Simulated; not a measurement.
Base system: BP in the zinc blende structure (space group F-43m, No. 216).

```
BP
1.0
    0.00000     2.27418     2.27418
    2.27418     0.00000     2.27418
    2.27418     2.27418     0.00000
B P
1 1
Direct
  0.00000   0.00000   0.00000
  0.25000   0.25000   0.25000
```

Cartesian axes are those of the cell as printed.

All numbers come from PBE, scalar-relativistic without spin-orbit coupling.

Before the change:

| Property | Value |
|---|---|
| Valence-band top at Γ | 0.00, 0.00, 0.00 eV |
| Band gap | 1.25 eV |

It is then changed as follows: uniaxial strain ε_zz = −1.00 %, all other strain components held at zero, atoms relaxed at fixed cell.

Question: How does this affect the stress?

Answer: The stress (xx, yy, zz, yz, xz, xy; compression positive) comes out as (0.78, 0.78, 3.44, 0.00, 0.00, 0.00) GPa.

Question: Estimate the effect on the valence-band top at Γ.

Answer: The valence-band top at Γ (three highest levels, from the VBM) goes from 0.00, 0.00, 0.00 eV to 0.00, -0.10, -0.10 eV.

Question: What does the calculation give for the band gap after the change?

Answer: The band gap decreases by 0.165 eV to 1.08 eV.

Whether these cells are dynamically stable was not tested.
